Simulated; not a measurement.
## PtS2 under a change: S → P

Start from PtS2 in the CdI2 type structure (space group P-3m1, No. 164; a = 3.584 Å, c = 4.656 Å; layered, stacked along the Cartesian z axis).

Perturbation: every S is replaced by P; the structure is relaxed again.

Calculations: PBE-D3(BJ) (PAW, no spin-orbit coupling). k-mesh 16×16×10 (Γ-centred); smearing 0.05 eV (Fermi–Dirac), for the changed cell.

```yaml
volume_per_atom: 14.50 Å³ (base 17.26 Å³)
density: 9.81 g/cm³ (base 8.31 g/cm³)
lattice_parameter_a: 3.330 Å (base 3.584 Å)
c/a ratio: 1.361 (base 1.299)
space_group: P-3m1 (No. 164) (base P-3m1 (No. 164))
band_gap: zero (base zero)
```

With Pt present, leaving out spin-orbit coupling can change the band edges. Whether these cells are dynamically stable was not tested. As relaxed here, PtP2 is a hypothetical phase, not in the database extracts checked. The final runs are not spin-polarised. The zero or small gap of PtS2 can change with the level of theory.
